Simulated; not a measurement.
Run on BiTeBr (P3m1, 3 atoms in the cell): relaxation of the atoms.

Method of the run: LDA (PW92), default PAW files made with PBE (plane waves).

The change in words: one atom moved by 0.15 angstrom; relax: default → atoms; relax.f_tol: default → 0.2 eV/Å. Reference geometry:
```xyz
3
Lattice="4.2967 0.0000 0.0000 -2.1484 3.7211 0.0000 0.0000 0.0000 6.7873" Properties=species:S:1:pos:R:3 pbc="T T T"
Bi     0.0000     0.0000     0.0417
Te     0.0000     2.4807     1.7710
Br     2.1484     1.2403     4.9746
```

Reference input (self-consistent single point, DFT, LDA (PW92), plane waves, default PAW files made with PBE): basis.ecutwfc = 30.9 Ry; kpoints.mp_grid.grid = 7 7 4; hamiltonian.xc = lda; hamiltonian.pseudopotentials = {kind: paw} (the program's default PAW files); scf.occupations.method = fermi_dirac; scf.occupations.width = 0.0007 Ry. This run's input differs from it in these lines:

```diff
@@ -6,3 +6,3 @@
   atoms:
-    - { symbol: Bi, position: [0.00000000, 0.00000000, 0.00615000] }
+    - { symbol: Bi, position: [0.00000000, 0.00000000, 0.02825000] }
     - { symbol: Te, position: [0.33333300, 0.66666700, 0.26093000] }
@@ -18,2 +18,4 @@
   occupations: { method: fermi_dirac, width: 0.0007 Ry }
+relax:
+  f_tol: 0.2
 output:
```

The program printed (abridged):

```
   [... SCF lines of the steps left out ...]
relax step   1: F+E_penalty+E_count = -21608.10368229 eV  Δ(F+E_penalty+E_count) = +0.000e0 eV  max|allowed force component| = 1.336e0 eV/Å  Δτ_max = 0.0000 Å  (6 SCF iters, dr2 threshold 1.00e-4 eV, accepted)
relax step   2: F+E_penalty+E_count = -21608.11548773 eV  Δ(F+E_penalty+E_count) = -1.181e-2 eV  max|allowed force component| = 1.062e0 eV/Å  Δτ_max = 0.1598 Å  (6 SCF iters, dr2 threshold 1.00e-4 eV, accepted)
relax step   3: F+E_penalty+E_count = -21608.20826403 eV  Δ(F+E_penalty+E_count) = -9.278e-2 eV  max|allowed force component| = 1.354e-1 eV/Å  Δτ_max = 0.1027 Å  (5 SCF iters, dr2 threshold 7.05e-5 eV, accepted)
relax step   4: F+E_penalty+E_count = -21608.20826617 eV  Δ(F+E_penalty+E_count) = -2.141e-6 eV  max|allowed force component| = 1.351e-1 eV/Å  Δτ_max = 0.0000 Å  (4 SCF iters, accepted)
the relaxation is at rest under the 6 symmetry operations that the run kept from its start: a minimum is not shown …
Stability not checked: this state was not tested for a lower state beside it, because too few of the mixer's solves of this state at the end of the SCF gave a …
Free energy (F): -21608.208266 eV
Internal energy: -21608.208266 eV  (E = F + TS)
E sigma→0 (E₀):  -21608.208266 eV
Fermi energy:    5.957857 eV
--- Forces (eV/Å), atoms counted from 1 ---
  atom   1  Bi    -0.00000000    -0.00000000     0.07650259
  atom   2  Te    -0.00000000    -0.00000000    -0.13506430
   [... lines left out ...]
  F+E_penalty+E_count = -21608.20826617 eV   max|allowed force component| = 1.351e-1 eV/Å
  atoms:
    - { symbol: Bi, position: [5.535267205525553e-19, 1.1070535699311099e-18, 0.011849942879699716] }
    - { symbol: Te, position: [0.3333333333333332, 0.6666666666666665, 0.2674902431647062] }
    - { symbol: Br, position: [0.6666666666666665, 0.3333333333333332, 0.742759813955594] }
```

The run converged.  The full log also holds: “iter 5 did not close the SCF: its close was put off for the readings that it lacked (scf_convergence_deferred on its scf_iter line)”.

Summary of the result:
| Quantity | Value |
|---|---|
| Free energy E − TS (on the zero of these files) | -21608.2083 eV |
| Top of the valence band (on the code's own zero) | 5.37 eV |
| Gap on the k-point mesh | 1.17 eV |
| Pressure | -1.80 GPa |
| Largest force (vector length) | 0.135 eV/Å |
| Relaxation steps | 4 |

The starting cell comes from a database of computed structures (which also holds hypothetical and non-ambient phases and stackings), without a prior relaxation at this level. Its lattice was rescaled by up to half a per cent. For this run, on top of that: one atom moved by 0.15 angstrom. Spin-orbit coupling is off. The relaxation keeps the symmetry of its start, so its end need not be a minimum. The program's pressure includes its estimate of the finite-basis (Pulay) stress.

Cost on one core of a shared machine: roughly 30 s.

Keys are those of the program.
